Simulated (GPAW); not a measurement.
**σyy against uniaxial strain in antifluorite Be2C (space group 225): C12 (GPAW, LDA)**

```xyz
3
Lattice="0.0000 2.1436 2.1436 2.1115 0.0000 2.1436 2.1115 2.1436 0.0000" Properties=species:S:1:pos:R:3 pbc="T T T"
Be     1.0557     1.0718     1.0718
Be     3.1672     3.2154     3.2154
C      0.0000     0.0000     0.0000
```

Computed with LDA (Perdew-Wang 92), GPAW PAW datasets LDA (gpaw-data 1.0.1) (plane waves; GPAW). Settings: mode = pw; ecut = 1040 eV; xc = LDA; kpts = 16 16 16; mesh shift (steps) = 0 0 0; occupations.name = fermi-dirac; occupations.width = 0.01 eV; nbands = -4; convergence.density = 1e-06 e/electron; convergence.energy = 1e-06 eV/electron; convergence.bands = -2; symmetry.symmorphic = false; symmetry.tolerance = 0.0005; maxiter = 120. The cell above is the first row's. The rows stretch one cube axis (x) by the strain ε and hold the other two. Stress is positive in tension. In all rows fractional positions and the k mesh are held.

```csv
ε (%),σyy (GPa)
-1.5,?
-1.0,-0.149
-0.5,-0.004
0.0,0.128
0.5,0.248
1.0,0.355
1.5,0.450
2.0,0.534
```

Fit σyy of the 7 rows that show it with a parabola. Least squares gives σyy = 0.1279 + 0.25200·ε - 0.02457·ε². Residuals (row less fit): -0.0003, 0.0002, 0.0001, 0.0002, -0.0003, -0.0006, 0.0004; standard error 0.0005 (degrees of freedom: 4). The slope at ε = 0, 0.25200 GPa per cent, gives C12 ≈ 100 × 0.25200 = 25 GPa, for the static lattice.

Question: What does the fit predict for σyy at ε = -1.5, and how far is the calculated value from it?

Answer: σyy = 0.1279 + 0.25200 × (-1.5) - 0.02457 × (-1.5)² = -0.3054 GPa. The calculation gives -0.307 GPa, 0.0016 GPa below the prediction (0.2 % of the range of σyy in the table). The row lies outside the fitted rows, so this is an extrapolation. From the scatter of the fitted rows alone, a prediction at this place has a standard error of 0.0009 GPa, so the miss is 1.9 times that.

Carrying the step between the two nearest rows on in a straight line would have given -0.294, off by 0.013; series whose last step already gives the withheld value aren't shown. The reference cell has the volume at which an earlier scan in this program and functional put its minimum by a fit. The runs keep the symmetry of the cell, so they don't test it for distortions. The unstrained cell stands at a pressure of -0.13 GPa, and the constants belong to that pressure. By symmetry this strain leaves no force on the atoms; the largest in the rows is 0.000 eV/Å. Cutoffs and mesh are single choices, not tested for convergence of this quantity. Series with a scatter that would blur these digits, or in which a gap closes, are not shown. Strain series were run only where this level's volume lies within 10 % of a first guess from the measured size.
